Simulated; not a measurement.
Structure of amorphous Si$_{24}$O$_{49}$Cu$_{2}$ (periodic cell):

```xyz
75
Lattice="10.0924 -0.0159 -0.0698 -0.0159 10.6630 -0.3537 -0.0698 -0.3537 10.4512" Properties=species:S:1:pos:R:3 pbc="T T T"
Si     7.8805     5.2467     7.9968
Si     5.3633     6.8017     3.7629
Si     0.0787     1.7343     2.9901
Si     6.4533     4.5219     2.0338
Si     5.3433     6.5223     6.8443
Si     9.9963     0.4849     7.6285
Si     2.8007    10.3999     6.1500
Si     3.4295     2.4669     5.6514
Si     9.1365     8.8477     0.4571
Si     3.9875     8.5000     8.4810
Si     2.9156     5.7939     8.1985
Si     7.1413     1.5632     2.8624
Si     1.3405     4.1507     4.5664
Si     0.4006     6.1051     6.7034
Si     3.0558     9.9215     0.5849
Si     9.9718     8.9458     6.0697
Si     0.9850     7.9167     1.4472
Si     7.1166     6.7096     0.2932
Si     8.1565     2.6231     6.9142
Si     4.4485     5.4058     0.2069
Si     0.3877     0.7616     0.1823
Si     6.2897     2.4419     5.5607
Si     2.8001     0.4222     3.6653
Si     2.7146     6.0512     2.7203
O      6.2324     1.5114     4.2580
O      0.1901     1.8792     1.3428
O      9.1030     9.7640     7.2367
O      3.8433     5.8587     6.8505
O      4.1247     9.3530     9.8736
O      5.6913     6.9913     5.3492
O      6.2293     7.8930     2.9539
O      1.2330     6.7233     2.5079
O      2.9115     7.3128     8.8160
O      7.6230     8.2642     0.4670
O      0.5125     5.3679     5.2581
O      9.2636    10.2919    -0.2772
O      7.6493     3.4206     5.5473
O      3.7489     7.0153     3.5254
O      7.1928     3.1604     2.4252
O      1.2031     0.6286     3.4452
O      5.6958     5.2467     3.3025
O      6.5543     0.5873     1.7627
O      0.7819     7.7037     6.6257
O      9.5031     1.7234     6.7253
O      8.3357     3.6758     8.1273
O      5.3506     7.8173     7.8806
O      3.4239     1.8382     4.1492
O      8.6968     1.2232     3.3226
O      6.8062     1.6639     6.9582
O      1.3901     5.4003     7.8005
O      3.4205     9.4304     7.2516
O      3.6191     4.7440     9.2410
O      9.9259     8.9737     1.9203
O      3.2674     1.2672     6.7712
O      0.2925     1.0905     9.1366
O      5.3615     4.1970     0.8199
O      1.1033    10.3544     6.3977
O      4.8675     3.1890     5.8522
O      3.5793     0.0079     2.2993
O      2.4850     4.6876     3.5546
O      9.3757     8.8803     4.6477
O      2.1291     3.4122     5.8039
O      0.3740     3.1544     3.7349
O      6.3996     5.4082     7.3608
O      0.1435     7.6930     0.0205
O      2.9879    10.0131     4.5753
O      5.4878     6.6866     0.0458
O      8.9426     6.0537     7.0796
O      1.8671     0.1055     0.2541
O      3.2475     5.7198     1.2326
O      2.4639     8.5102     1.1309
O      7.5087     5.6548     1.4755
O      7.8857     5.8482     9.4681
Cu     7.8234     8.4470     3.8031
Cu     6.2688     9.6119     2.1954
```

Method: PBE, scalar-relativistic without spin-orbit coupling (plane waves to 420 eV, PAW).

The cell was made by melting and quenching with the CHGNet potential and then relaxed with DFT. O atoms were pushed apart under 1.9 Å during the dynamics, to hinder bonds among them. The hot cell started wider than the set density and was brought back towards it in steps. It is the lowest in DFT energy of 2 quenches. It is a model cell: composition and starting density were chosen by hand, and all elements were melted together. No dispersion term was used. Its density started from a set value of 2.34 and ended at 2.34 g/cm³. Cooling (nominally 400 K/ps over its main leg) ran many orders faster than in experiment, which tends to leave more defects and strain. One small periodic cell is one sample of the glass; other quenches scatter about these values. The volume was held where the preparation left it and the shape relaxed, at a PBE pressure of 2.3 GPa. Stress components on the final sampling reach 2.3 GPa.

Cut-offs for bonds: Si-Si 2.60 Å, Si-O 2.00 Å, Si-Cu 2.67 Å, O-O 1.58 Å, O-Cu 2.38 Å, Cu-Cu 2.90 Å. Two cations that share two anions don't count as bonded, nor two that share one unless they lie closer than Si-Si 2.38 Å, Si-Cu 2.60 Å, Cu-Cu 2.82 Å.

Problem. Give the coordination numbers, mean bond lengths and angles.

Solution. 
```json
{
 "Mean coordination of Si by anions": "4.00 (24 with 4)",
 "Mean coordination of O": "2.04 (47 with 2, 2 with 3)",
 "Mean coordination of Cu by anions": "2.00 (2 with 2); 1 close contact between the two Cu besides",
 "Mean Si-O bond": "1.637 Å (spread 0.036 Å, 96 counted)",
 "Mean O-Cu bond": "1.856 Å (spread 0.029 Å, 4 counted)",
 "Mean Cu-Cu close contact": "2.522 Å (spread 0.000 Å, 1 counted)",
 "Bond angle at Si": "mean 109.4°, spread 5.8°",
 "Bond angle at O": "mean 127.6°, spread 18.7°",
 "Angle at Cu, with the Cu-Cu contact counted as a neighbour": "mean 117.8°, spread 52.6° (O-Cu-O alone is nearly linear at both Cu)"
}
```

Problem. Which atoms depart from the most common coordination of their element?

Solution. O31 has 3 (Si2 1.61 Å, Cu75 1.88 Å, Cu74 1.89 Å); O57 has 3 (Si7 1.72 Å, Si6 1.74 Å, Si16 1.87 Å).
